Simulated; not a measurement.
A structure of SiC 3C slid on a glide plane off equilibrium:

```
CELL_PARAMETERS angstrom
      3.09704     0.00000     0.00000
     -1.54852     2.68211     0.00000
      0.92911     0.00000    15.17233
ATOMIC_POSITIONS crystal
  Si 0.00000 0.00000 0.00000
  C  0.96250 0.00000 0.12500
  Si 0.28333 0.66667 0.16667
  C  0.24583 0.66667 0.29167
  Si 0.56667 0.33333 0.33333
  C  0.52917 0.33333 0.45833
  Si 0.85000 0.00000 0.50000
  C  0.81250 0.00000 0.62500
  Si 0.13333 0.66667 0.66667
  C  0.09583 0.66667 0.79167
  Si 0.41667 0.33333 0.83333
  C  0.37917 0.33333 0.95833
```

The numbers are results of PBE (plane waves to 420 eV, PAW), not measurements. Scalar-relativistic, without spin–orbit coupling. Its k-point mesh 9×9×2, Fermi–Dirac width 0.01 eV.

### Question
What forces act on the atoms (eV/Å, in the order given)?

### Answer
```tsv
atom	Fx	Fy	Fz
Si1	-22.816	-33.146	22.842
C2	-0.434	-0.514	0.102
Si3	0.054	-0.022	-0.100
C4	-0.047	-0.031	-0.019
Si5	0.008	0.008	0.016
C6	-0.006	-0.005	-0.017
Si7	0.003	0.002	0.015
C8	0.001	0.001	-0.014
Si9	0.011	0.010	0.024
C10	0.019	0.009	0.010
Si11	0.204	0.261	0.332
C12	23.004	33.427	-23.190
```
